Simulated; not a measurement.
ZnO under load (space group P6_3mc), PBE with spin-orbit coupling, rigid bands run with an electronic-structure code. Condition of this run: uniaxial stress along c of 2.2 GPa (compression positive) (the target of the relaxation). Band gap 0.82 eV, N_c = 1.66e18 cm⁻³ and N_v = 7.46e19 cm⁻³ at 300 K, conductivity masses along y (a = (3.25, 0.00, 0.00) Å; b = (-1.62, 2.81, 0.00) Å; c = (0.00, 0.00, 5.13) Å) of 0.168 mₑ (electrons) and 1.77 mₑ (holes). Take k_BT = 0.02585 eV.

### Question
Find the intrinsic carrier density and the intrinsic Fermi level.

### Answer
n_i = √(N_c N_v) exp(−E_g/2k_BT) = 1.11e19 × exp(−15.86) = 1.4e12 cm⁻³. The level lies (k_BT/2) ln(N_v/N_c) = 49 meV from mid-gap (positive towards the conduction band). Each 0.1 eV added to the gap lowers n_i by a factor of 6.9.

### Question
What thermal injection velocity √(2k_BT/πm) limits a ballistic channel along the direction named?

### Answer
1.31e7 cm/s for electrons and 4.04e6 cm/s for holes, a ratio of √(m_h/m_e) = 3.25, for dilute carriers.

Rigid bands with the computed gap, which PBE puts far too low for ZnO, so the real intrinsic density is smaller by many orders of magnitude; masses take one relaxation time for all states. Geometry: cell and atoms relaxed with PBEsol.
